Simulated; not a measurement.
Base system: Al2Se3 (space group Cc, No. 9).

```xyz
10
Lattice="5.8346 -3.3511 0.0000 5.8346 3.3511 0.0000 -3.7747 0.0000 6.2760" Properties=species:S:1:pos:R:3 pbc="T T T"
Al     2.0619    -0.6422     5.4735
Al     3.9492     0.6422     2.3356
Al     5.9977    -0.4441     5.5510
Al     7.8850     0.4441     2.4130
Se     5.8724    -2.7872     0.0781
Se     3.9851     2.7872     3.2161
Se     0.0456     0.5431     6.1826
Se     1.9330    -0.5431     3.0447
Se     3.9584     0.6733     6.2495
Se     5.8458    -0.6733     3.1116
```

Cartesian axes are those of the cell as printed.

Method: PBEsol, PAW, cutoff 420 eV, no spin-orbit coupling.

Now apply this change: biaxial strain +1.84 %, plane normal [001], relaxed out of plane (Cartesian); in-plane vectors clamped, the third vector and the atoms free.

Q: What does the calculation give for the ratio −ε⊥/ε∥ after the change?

A: The ratio −ε⊥/ε∥ comes out as 0.35.

No phonon test of stability was made.
